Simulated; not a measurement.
Base system: LaCuSeO (space group P4/nmm, No. 129; a = 4.016 Å, c = 8.637 Å). Axes: x, y, z lie along a, b, c of the conventional cell.

One thing is altered: the cell is stretched by 1.46 % along z with no lateral relaxation; the atoms relax in the strained cell.

Levels (PAW): PBEsol (420 eV, without spin-orbit coupling); r2SCAN (500 eV, no spin-orbit coupling); HSE06 (420 eV, without spin-orbit coupling).

One geometry, relaxed with PBEsol, under each level:

```json
[
 {"level": "PBEsol", "band gap": "1.44 eV", "lowest conduction level above the VBM at special points": "Γ 1.44 eV; Z 1.49 eV; X 2.04 eV; R 2.07 eV", "pressure": "-1.03 GPa"},
 {"level": "r2SCAN", "band gap": "[?]", "lowest conduction level above the VBM at special points": "[?]", "pressure": "[?]"},
 {"level": "HSE06", "band gap": "2.69 eV", "lowest conduction level above the VBM at special points": "Γ 2.69 eV; Z 2.76 eV; X 3.33 eV", "pressure": "–"}
]
```

Q: Give the withheld r2SCAN results.

A: 
- r2SCAN, band gap: 1.83 eV
- r2SCAN, lowest conduction level above the VBM at special points: Γ 1.83 eV; Z 1.90 eV; X 2.47 eV; R 2.53 eV
- r2SCAN, pressure: 2.63 GPa

Single points use the geometry relaxed with PBEsol. Their cutoffs differ, which shifts pressures a little. No phonon test of stability was made. No Hubbard U is applied. The final runs are not spin-polarised.
